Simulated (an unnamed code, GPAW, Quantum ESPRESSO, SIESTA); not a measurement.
## Code comparison for HgSe (F-43m, 2 atoms in the cell)

Self-consistent single point.

```yaml
crystal:
  lattice:
    - [0.00000, 3.04585, 3.04585]
    - [3.04585, 0.00000, 3.04585]
    - [3.04585, 3.04585, 0.00000]
  atoms:
    - { symbol: Hg, position: [0.00000, 0.00000, 0.00000] }
    - { symbol: Se, position: [0.75000, 0.75000, 0.75000] }
```

Shared settings, as the unnamed code writes them: kpoints.mp_grid.grid = 4 4 4; scf.occupations.method = fermi_dirac; scf.occupations.width = 0.1 eV. Potentials and cutoffs stand in the table.

| code | model | pressure (GPa) | cutoff |
|---|---|---|---|
| SIESTA | GGA PBE, numerical atomic orbitals DZP, PseudoDojo PBE standard norm-conserving potentials (rewritten from UPF to PSML) | 2.60 | grid 350 Ry |
| Quantum ESPRESSO | PBE, PSlibrary PAW (PBE) pseudopotentials | 4.89 | 50 Ry |
| GPAW | PBE, GPAW PAW datasets PBE (gpaw-data 1.0.1) | 5.00 | 550 eV |
| unnamed code | PBE, default PAW files | 4.62 | 420 eV |

No clean gap comes from SIESTA, Quantum ESPRESSO, GPAW and the unnamed code: levels at the Fermi energy touch, overlap or are partly filled at this smearing.

On the unnamed code's run: spin-orbit coupling is off.

The spread over the programs that give each value: pressure within 2.40 GPa.

SIESTA uses small atom-centred bases, whose incompleteness enters pressures, forces and empty levels differently from a plane-wave cutoff. The unnamed code's pressure is given at a fixed set of plane waves, as the other plane-wave codes print theirs; with its correction for the finite basis it is 4.65 GPa. In the pressure, SIESTA (by 2.29) lies more than 1 GPa from the median of the plane-wave programs.

On the base mesh (9 9 9) the same programs gave: the unnamed code pressure 4.25 GPa; Quantum ESPRESSO pressure 4.51 GPa; GPAW pressure 4.60 GPa; SIESTA pressure 2.27 GPa.

The values differ from the base mesh's, so the mesh still matters here: the table compares the programs at equal settings.

The starting cell comes from a database of computed structures (which also holds hypothetical and non-ambient phases and stackings), without a prior relaxation at this level. Its lattice was rescaled by a random factor within 2.5 % of one.

Left out of this page: CP2K (on another mesh); Elk and FLEUR (not drawn, or without a comparable value).

Keys are those of the unnamed code.
